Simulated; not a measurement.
A structure of (Si,Ge) alloy cell Ge3Si5 (diamond start) off equilibrium:

```
CELL_PARAMETERS angstrom
      0.00000     5.57782     5.57782
      5.57785     0.00000     5.57782
      5.57785     5.57782     0.00000
ATOMIC_POSITIONS crystal
  Ge 0.00552 0.99742 0.99742
  Ge 0.99742 0.00552 0.49963
  Ge 0.99742 0.49963 0.00552
  Si 0.99830 0.49734 0.49734
  Ge 0.49963 0.99742 0.99742
  Si 0.49734 0.99830 0.50701
  Si 0.49734 0.50701 0.99830
  Si 0.50701 0.49734 0.49734
  Si 0.12500 0.12500 0.12500
  Si 0.13004 0.13004 0.61996
  Si 0.13004 0.61996 0.13004
  Ge 0.12950 0.62050 0.62050
  Ge 0.62051 0.12950 0.12950
  Si 0.61996 0.13005 0.61996
  Si 0.61996 0.61996 0.13005
  Si 0.62500 0.62500 0.62500
```

Calculation: PBE (plane waves to 420 eV, PAW). Scalar-relativistic, without spin–orbit coupling. Its k-point mesh 4×4×4, Fermi–Dirac width 0.01 eV.

Q: What forces act on the atoms (eV/Å, in the order given), and what is the pressure?

A: 
```csv
atom,Fx,Fy,Fz
Ge1,0.141,0.017,0.017
Ge2,-0.141,-0.017,0.017
Ge3,-0.141,0.017,-0.017
Si4,0.210,0.120,0.120
Ge5,0.141,-0.017,-0.017
Si6,-0.210,-0.120,0.120
Si7,-0.210,0.120,-0.120
Si8,0.210,-0.120,-0.120
Si9,0.000,0.000,0.000
Si10,0.000,0.000,-0.314
Si11,0.000,-0.314,0.000
Ge12,0.113,0.000,0.000
Ge13,-0.113,0.000,0.000
Si14,0.000,0.314,0.000
Si15,0.000,0.000,0.314
Si16,0.000,0.000,0.000
```

Pressure: -0.45 GPa.
